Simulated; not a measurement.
**MgCO3 (R-3c, No. 167)**

All values below come from PBE (PAW).

Numerical settings: plane-wave cutoff 500 eV, scalar-relativistic PAW data made under PBE.

Cell (relaxed at this level):

Space group R-3c, hexagonal axes (No. 167); a = b = 4.687 Å, c = 15.226 Å, α = β = 90.00°, γ = 120.00°

```csv
atom,site,symmetry,x,y,z
Mg,6b,-3.,0.0000,0.0000,0.0000
C,6a,32,0.0000,0.0000,0.2500
O,18e,.2,0.2760,0.2760,0.2500
```
(The calculation used a cell of 10 atoms; values per cell refer to that cell.)

For MgCO3 (R-3c, No. 167), the equilibrium volume per atom comes out as 9.66 Å³/atom and the lattice parameter a is 4.687 Å. The lattice parameter c is 15.226 Å.

Static lattice: no zero-point or thermal effects.

Computing time: about 90 core-seconds (a rough figure).
